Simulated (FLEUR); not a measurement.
A self-consistent single point of SrCd (Pm-3m, 2 atoms in the cell) with FLEUR.

Method: LDA (Vosko-Wilk-Nusair), all-electron FLAPW (FLEUR), scalar-relativistic valence with spin-orbit coupling in second variation run with FLEUR.

```
CELL_PARAMETERS angstrom
      4.03563     0.00000     0.00000
      0.00000     4.03563     0.00000
      0.00000     0.00000     4.03563
ATOMIC_POSITIONS crystal
  Sr 0.50000 0.50000 0.50000
  Cd 0.00000 0.00000 0.00000
```

Reference input (self-consistent single point, DFT, LDA (Vosko-Wilk-Nusair), all-electron FLAPW (FLEUR), scalar-relativistic valence): Kmax = 3.8 1/bohr; GmaxXC = 11.4 1/bohr; xcFunctional = vwn; jspins = 1; l_soc = F; mode = hist; fermiSmearingEnergy = 0.00367493 Htr; mesh (inpgen div1-3) = 11 11 11; inpgen gamma flag = false; Gmax = 11.4 1/bohr; numbands = 0; maxIterBroyd = 25. This run's input differs from it in these lines:

```diff
@@ -16,2 +16,3 @@
 &kpt div1=11 div2=11 div3=11 /
+&soc 0.0 0.0 /
 &end /
@@ -29,5 +30,5 @@
       <magnetism jspins="1"/>
-      <soc l_soc="F" theta="0.0" phi="0.0" spav="F"/>
+      <soc l_soc="T" theta="0.0" phi="0.0" spav="F"/>
       <expertModes spex="0" secvar="F"/>
-      <geometryOptimization l_f="T" forcealpha="1.0" forcemix="BFGS" epsdisp="0.00001" epsforce="0.00001"/>
+      <geometryOptimization l_f="F" forcealpha="1.0" forcemix="BFGS" epsdisp="0.00001" epsforce="0.00001"/>
       <ldaU l_linMix="F" mixParam="0.05" spinf="1.0"/>
```

Output (repeated stretches shortened):

```
 Iteration:     1   Distance:       3.92956231 me/bohr^3
 Iteration:     2   Distance:       3.50467408 me/bohr^3
 Iteration:     3   Distance:       1.77642560 me/bohr^3
 Iteration:     4   Distance:       0.50530156 me/bohr^3
 Iteration:     5   Distance:       0.25723554 me/bohr^3
   [... 6 lines left out ...]
 Iteration:    12   Distance:       0.00012375 me/bohr^3
 Iteration:    13   Distance:       0.00001869 me/bohr^3
 Iteration:    14   Distance:       0.00001131 me/bohr^3
 Iteration:    15   Distance:       0.00000924 me/bohr^3
 Run finished successfully
 Stop message:
   all done

[file out, last iteration]
             iter=     15
[...]
          total density-effective poten   -1.4359805722E+04
          total charge density-energy d   -2.5117730455E+02
 Updated energy parameters for spin:           1
[...]
 fermi energy and band-weighting factors:
   [... 8 lines left out ...]

[...]
FERMIE:
          first approx. to ef    (T=0)  :   0.193509 htr   (energy of the highest occ. eigenvalue)
          number of occ. states  (T=0)  :       5198
          first approx. to seigv (T=0)  : -37.017935 htr
          sum of weights of occ. states :  28.004508
          sum of semicore charge        :   0.000000 e
FERHIS:  Fermi-Energy by histogram:
          bandgap                     :   0.001173 htr
   [... lines left out ...]
          charge neutrality (T=0)     :   0.009016    (zero if the highest occ. eigenvalue is "entirely" occupied)
     EF_NEWTON:  Adjust Fermi-Energy by Newton-Method.
 Direct bandgap for spin            1 :    7.7512204167546617E-003  Htr
 ---->    free energy=                     -8767.2539999251 htr
   [... lines left out ...]
 TOTAL FORCE FOR ATOM TYPE=  2  X=  0.000   Y=  0.000   Z=  0.000
                       FX_TOT= 0.000000 FY_TOT= 0.000000 FZ_TOT= 0.000000
No new postions, force convergence required= 0.00001; max force distance= 0.00000
---->    distance of charge densities for spin  1                 it=   15:     0.000009 me/bohr**3
GENERALIZED ANDERSON MIXING: alpha=   0.05000 History-length=14
     ******* it= 15  is completed********
```

The run converged in 15 iterations. 

The starting cell comes from a database of computed structures (which also holds hypothetical and non-ambient phases and stackings), without a prior relaxation at this level. Values depend on the basis (sphere radii, cutoffs, local orbitals), which need not be converged. The log's line on a gap gives a spacing of levels on this mesh, which the program prints for metals too.

Cost on one core of a shared machine: roughly 5 min.
